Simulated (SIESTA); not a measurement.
SIESTA run on CaGaSiH (P3m1, 4 atoms in the cell): relaxation of cell and atoms.

Method of the run: GGA PBEsol, numerical atomic orbitals DZP, PseudoDojo PBEsol standard norm-conserving potentials (rewritten from UPF to PSML) (SIESTA 5.4.2).

```xyz
4
Lattice="4.0911 0.0000 0.0000 -2.0455 3.5430 0.0000 0.0000 0.0000 4.7628" Properties=species:S:1:pos:R:3 pbc="T T T"
Ca     0.0000     0.0000     0.0000
Ga     2.0456     1.1810     2.6519
Si     0.0000     2.3620     2.0656
H      2.0456     1.1810     4.4056
```

Reference input (self-consistent single point, DFT, GGA PBEsol, numerical atomic orbitals DZP, PseudoDojo PBEsol standard norm-conserving potentials (rewritten from UPF to PSML)): XC.functional = GGA; XC.authors = PBEsol; potentials = PseudoDojo PBEsol standard; PAO.BasisSize = DZP; PAO.EnergyShift = 0.005 Ry; MeshCutoff = 400 Ry; kgrid.MonkhorstPack = 6 6 5; OccupationFunction = FD; ElectronicTemperature = 20 meV; MaxSCFIterations = 150; SCF.Mixer.Method = Broyden; SCF.Mixer.Weight = 0.1. This run's input differs from it in these lines:

```diff
@@ -45,2 +45,7 @@
 Diag.ParallelOverK           true
+MD.TypeOfRun                 Broyden
+MD.Steps                     40
+MD.MaxForceTol               0.02 eV/Ang
+MD.VariableCell              true
+MD.MaxStressTol              0.05 GPa
 WriteForces                  true
```

Output (repeated stretches shortened):

```
        iscf     Eharris(eV)        E_KS(eV)     FreeEng(eV)     dDmax    Ef(eV) dHmax(eV)
   scf:    1    -3247.601521    -3258.530901    -3258.530901  1.901680 -4.941484  3.388095
   scf:    2    -3258.885983    -3258.712667    -3258.712667  0.031184 -5.048135  2.901945
   scf:    3    -3259.285575    -3259.079666    -3259.079666  0.137060 -4.685510  0.617740
   scf:    4    -3259.102114    -3259.092270    -3259.092271  0.022670 -4.647612  0.216467
   scf:    5    -3259.096820    -3259.095297    -3259.095297  0.010720 -4.645764  0.093898
   scf:    6    -3259.096008    -3259.095712    -3259.095712  0.006557 -4.645163  0.039199
   scf:    7    -3259.095731    -3259.095722    -3259.095722  0.000693 -4.645630  0.035833
   scf:    8    -3259.095759    -3259.095742    -3259.095742  0.002863 -4.645786  0.006996
   scf:    9    -3259.095746    -3259.095744    -3259.095744  0.000935 -4.646202  0.000960
   scf:   10    -3259.095745    -3259.095744    -3259.095744  0.000093 -4.646201  0.000739
SCF Convergence by DM+H criterion
max |DM_out - DM_in|         :     0.0000930620
max |H_out - H_in|      (eV) :     0.0007387315
SCF cycle converged after 10 iterations

Using DM_out to compute the final energy and forces

siesta: E_KS(eV) =            -3259.0957

siesta: E_KS - E_eggbox =     -3259.0957

siesta: Atomic forces (eV/Ang):
     1   -0.000007    0.000004    0.000621
     2   -0.000168    0.000097   -0.037019
     3    0.000183   -0.000105    0.101230
     4   -0.000005    0.000003   -0.066890
   Tot    0.000002   -0.000001   -0.002058
   Max    0.101230
   Res    0.036621    sqrt( Sum f_i^2 / 3N )
   Max    0.101230    constrained

Stress tensor Voigt[x,y,z,yz,xz,xy] (kbar):      -29.68      -29.59      -36.25       -0.00        0.00        0.08
(Free)E + p*V (eV/cell)    -3257.7237
   [... lines left out ...]
siesta: Pressure (static):         31.84158382  kBar
siesta: Pressure (total):         31.84158382  kBar
No target stress found, assuming hydrostatic MD.TargetPressure.
Target stress (kBar)
outcell: Cell volume (Ang**3)        :     73.8393
        iscf     Eharris(eV)        E_KS(eV)     FreeEng(eV)     dDmax    Ef(eV) dHmax(eV)
siesta: Pressure (static):         -0.30835511  kBar
siesta: Pressure (total):         -0.30835511  kBar
outcell: Cell volume (Ang**3)        :     73.8393
siesta: FreeEng =     -3259.148256
   [... lines left out ...]
siesta:     0.000229   -0.000012   -0.000000
siesta:    -0.000012    0.000215    0.000000
siesta:    -0.000000    0.000000    0.000133

siesta: Cell volume =         73.839285 Ang**3

siesta: Pressure (static):
siesta:                Solid            Molecule  Units
siesta:          -0.00000210         -0.00000534  Ry/Bohr**3
siesta:          -0.00019246         -0.00049004  eV/Ang**3
siesta:          -0.30835511         -0.78512460  kBar
```

The run converged. 

Summary of the result:
```
Property                                                                                                              Result
------------------------------------------------  --------------------------------------------------------------------------
Free energy E − TS                                                                                             -3259.1483 eV
Top of the valence band (on the code's own zero)                                                                    -4.86 eV
Gap on the k-point mesh                                                                                              0.70 eV
Pressure                                                                                                           -0.03 GPa
Largest force (vector length)                                                                                     0.016 eV/Å
Final cell                                        a = 4.128 Å, b = 4.128 Å, c = 5.005 Å, α = 90.00°, β = 90.00°, γ = 120.01°
Final volume per atom                                                                                               18.46 Å³
Relaxation steps                                                                                                          10
```

The starting cell comes from a database of computed structures (which also holds hypothetical and non-ambient phases and stackings), without a prior relaxation at this level. Values carry the incompleteness of an atom-centred basis. The Ca basis lacks the empty d shell, which can raise the gap and stretch the cell: the growth of c from 4.763 to 5.005 Å is probably largely an artefact of this small basis, and not what PBEsol gives with a complete one.

Cost on one core of a shared machine: roughly 5 min.
